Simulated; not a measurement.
Start from Ti in the hcp (Mg type) structure (space group P6_3/mmc, No. 194; a = 2.8644 Å, c = 4.5373 Å; relaxed with 0.1 eV smearing).

Structures relaxed with LDA (plane waves to 420 eV, PAW, no SOC).

Base:

Simulated powder pattern, Co Kα, λ = 1.79026 Å (kinematic, ideal powder, no thermal factors, no anomalous dispersion; the 8 strongest lines at most, above 2 %, up to 2θ = 90°):

```tsv
2θ (°)	I/Imax (%)	hkl
42.30	25	(100)
46.48	25	(002)
48.57	100	(101)
64.65	13	(102)
77.37	15	(110)
87.76	17	(103)
```

Modification: the cell is scaled by 1.0200 in all directions, atoms relaxed at fixed cell.

Where do the lines fall after the change?


Simulated powder pattern, Co Kα, λ = 1.79026 Å (kinematic, ideal powder, no thermal factors, no anomalous dispersion; the 8 strongest lines at most, above 2 %, up to 2θ = 90°):

```csv
2θ (°),I/Imax (%),hkl
41.44,25,(100)
45.51,25,(002)
47.56,100,(101)
63.23,13,(102)
75.58,15,(110)
85.62,17,(103)
```

The indices refer to the base's conventional cell; one index is shown for lines that coincide.

The cells carry an imposed strain or load. Stability against distortions was not tested. All final runs are without spin polarisation.

The program is a first-principles code.
